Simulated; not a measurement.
**bixbyite In2O3: the defect S on the O site**

Method: PBE, PAW (plane waves to 420 eV). Cell: 80 sites, 1×1×1 repeats of a cell of 80 atoms; final energies on a 2×2×2 Γ-centred mesh. Site at the start: the O site. Energies of charged states are corrected for periodic images (point charge plus alignment at distant sites). Dielectric constants: PBE linear response of the host. Host gap at this level: 0.94 eV. Finite-size and sampling errors can reach tenths of an eV here. The semilocal functional narrows the gap, so deep levels can fall outside it. Spin–orbit coupling is left out. Each state is the lowest found from its start.

Formation energies E_f are given with the Fermi level at the valence-band maximum. Chemical conditions: In-rich (Δμ(O) = -2.59 eV, Δμ(S) = -1.04 eV, bounded by InS (Pnnm); only phases computed here count, gases as isolated molecules at 0 K). Reference phases: O: O2 molecule in a box, S: S8 molecule in a box.

Charges with a result: +1, 0, −1. Others weren't obtained, and one of them could lie lower, also by skipping a charge.

| charge | moment (μB) | point group | largest move off a lattice site (Å) | image correction with alignment (eV) | E_f, In-rich (eV) |
|---|---|---|---|---|---|
| +1 | 1.0 | C1 | 0.46 | 0.26 | 1.18 |
| 0 | not spin-polarised | C1 | 0.30 | 0.00 | 1.48 |
| −1* | quenched | C1 | 0.30 | – | – |

* At this level the carrier isn't localised at the defect: at charge −1 electrons occupy the conduction band. Such a state is shallow or no state of the defect, and this cell gives it no level.

Point groups are those of the whole cell at tolerances of 0.03 and 0.1 Å ("near" where only the looser one holds); none is given for unsettled states.

Starting moments that weren't kept: charge −1 began with 1 μB and ended with 0.0.

Transition levels above the valence-band maximum: ε(+1/0) = 0.30 eV. On the lower envelope of the bound states, inside the gap: (+1/0) at 0.30 eV.

Flagged in the runs: a doubtful potential alignment, a host whose relaxation on this sampling wasn't shown to rest, a strain field that reaches the edge of the cell, host ions not shown at rest.

All states together cost roughly 2.6 core-hours.
